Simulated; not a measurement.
Take BaTiO₃ (space group P4mm, No. 99; a = 3.9555 Å, c = 4.0461 Å) as the base. Axes: x, y, z lie along a, b, c of the conventional cell.

Level of theory: PBEsol (plane waves to 420 eV, PAW, no spin-orbit coupling), earlier PAW set.

Strains are applied to the cell and any free atomic positions relax.

One change was made to it. Results:

| quantity | base | after |
|---|---|---|
| band gap | 1.85 eV | 1.90 eV |
| largest internal atomic displacement | – | 0.021 Å |
| smallest direct gap | 2.22 eV | 2.25 eV |

**Question.** Which of these changes matches the shifts?
(A) uniaxial strain ε_yy = −2.96 %
(B) strain tensor (xx, yy, zz, yz, xz, xy) = (+0.23, −0.63, +1.02, +1.33, +0.32, −1.00) %
(C) isotropic strain −2.34 %

**Answer.** A, uniaxial strain ε_yy = −2.96 %. For comparison, the band gap in the other runs: strain tensor (xx, yy, zz, yz, xz, xy) = (+0.23, −0.63, +1.02, +1.33, +0.32, −1.00) % gives 2.01 eV; isotropic strain −2.34 % gives 1.94 eV.

No phonon test of stability was made. All final runs are without spin polarisation.

The program is an electronic-structure code.
